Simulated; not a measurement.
Levels about the gap of amorphous Si$_{36}$N$_{48}$ (84 atoms in a cell of 994 Å³, 2.81 g/cm³; zone centre alone, so wide bands show as single levels with stretches between that a denser mesh fills), at the geometry that PBE relaxed, where it gives 0.1 GPa on a denser mesh. The participation number counts the atoms over which a state spreads; weights are charges in smoothed Voronoi cells. The levels come from a single point, so bond lengths are those of that geometry. Method of the levels: PBE, scalar-relativistic without spin-orbit coupling. Sampling: the zone centre alone; Fermi-Dirac width 0.02 eV; no spin polarisation. At PBE the levels at the filled edge of the gap are localised (band-tail or defect states), and the nearest spread-out levels lie 2.9 eV apart at the zone centre.

The cell was made by melting and quenching with the CHGNet potential and then relaxed with DFT. N atoms were pushed apart under 1.9 Å during the dynamics, to hinder bonds among them. The hot cell started wider than the set density and was brought back towards it in steps. It is the lowest in DFT energy of 2 quenches. It is a model cell: composition and starting density were chosen by hand, and all elements were melted together. No dispersion term was used. Its density started from a set value of 2.72 and ended at 2.81 g/cm³. The simulated quench (nominally 150 K/ps over its main leg) is rapid and tends to freeze in more defects than a deposited or slowly cooled glass has. A cell of this size samples the disorder only roughly. Volume and shape were free in the relaxation.

```json
[
 {"E - E(highest filled), eV": "-0.67", "filling": "filled", "participation number": "15.9", "largest on": "N, 3 neighbours", "weight N": "0.90", "weight Si": "0.10"},
 {"E - E(highest filled), eV": "-0.63", "filling": "filled", "participation number": "25.6", "largest on": "N, 3 neighbours", "weight N": "0.90", "weight Si": "0.10"},
 {"E - E(highest filled), eV": "-0.42", "filling": "filled", "participation number": "16.3", "largest on": "N, 3 neighbours", "weight N": "0.90", "weight Si": "0.10"},
 {"E - E(highest filled), eV": "-0.36", "filling": "filled", "participation number": "12.6", "largest on": "N, 3 neighbours", "weight N": "0.90", "weight Si": "0.10"},
 {"E - E(highest filled), eV": "-0.27", "filling": "filled", "participation number": "13.7", "largest on": "N, 3 neighbours", "weight N": "0.89", "weight Si": "0.11"},
 {"E - E(highest filled), eV": "-0.16", "filling": "filled", "participation number": "12.6", "largest on": "N, 3 neighbours", "weight N": "0.91", "weight Si": "0.09"},
 {"E - E(highest filled), eV": "0.00", "filling": "filled", "participation number": "7.7", "largest on": "N, 4 neighbours", "weight N": "0.89", "weight Si": "0.11"},
 {"E - E(highest filled), eV": "2.45", "filling": "empty", "participation number": "23.2", "largest on": "Si, 3 neighbours", "weight N": "0.46", "weight Si": "0.54"},
 {"E - E(highest filled), eV": "2.54", "filling": "empty", "participation number": "7.4", "largest on": "Si, 3 neighbours", "weight N": "0.44", "weight Si": "0.56"},
 {"E - E(highest filled), eV": "3.10", "filling": "empty", "participation number": "15.4", "largest on": "Si, 4 neighbours", "weight N": "0.44", "weight Si": "0.56"},
 {"E - E(highest filled), eV": "3.37", "filling": "empty", "participation number": "21.4", "largest on": "Si, 3 neighbours", "weight N": "0.47", "weight Si": "0.53"},
 {"E - E(highest filled), eV": "3.51", "filling": "empty", "participation number": "33.7", "largest on": "Si, 4 neighbours", "weight N": "0.46", "weight Si": "0.54"},
 {"E - E(highest filled), eV": "3.61", "filling": "empty", "participation number": "27.6", "largest on": "Si, 4 neighbours", "weight N": "0.44", "weight Si": "0.56"},
 {"E - E(highest filled), eV": "3.82", "filling": "empty", "participation number": "26.6", "largest on": "Si, 4 neighbours", "weight N": "0.46", "weight Si": "0.54"}
]
```

Most localised among these is the empty level at +2.54 eV, on a Si atom, which has 3 neighbours (N 1.66 Å, N 1.70 Å, N 1.71 Å).
